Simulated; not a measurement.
Subject: the formation energy of CuAu (P4/mmm) from the elements. Reaction: Au (fcc) + Cu (fcc) → CuAu (P4/mmm). A negative value means that the right-hand side lies lower. The value is per atom of the solid.

CuAu (P4/mmm), 2 atoms in the cell; spin state with PBE: run without spin. Conventional cell: a = b = 2.875 Å, c = 3.630 Å, α = β = γ = 90.00°.

Method: PAW, neutral cells at 0 K with nuclei at rest, on structures from PBE. The program runs with its PAW set soft_1. Other levels take these structures. The lattices are those relaxed with PBE, so at other levels the solids can be strained, which adds to the spread. A dispersion term (D3(BJ), or D4 for r2SCAN) was computed beside these levels and is taken off wherever the name lacks it. The runs are scalar-relativistic, without spin-orbit coupling.

Measured enthalpy at 298 K, from tabulated formation enthalpies: -0.09 eV/atom (as tabulated in Nepal and co-workers, 2019, arXiv:1905.09348). It holds thermal and zero-point parts that the computed values lack, which would shift all levels alike, taken here as about 0.04 eV/atom at most.

Question: Give the error of each level (PBE, LDA, PBEsol, RPBE, r2SCAN) against measurement.

Answer: 
```tsv
Method	computed (eV/atom)	computed less measured
LDA	-0.06	0.03
PBEsol	-0.06	0.03
RPBE	-0.06	0.03
r2SCAN	-0.06	0.03
PBE	-0.05	0.04
```

LDA, PBEsol, RPBE and r2SCAN come equally close at the digits shown, and a common shift within 0.04 eV/atom could put PBE first instead. These values don't settle which level is best here.
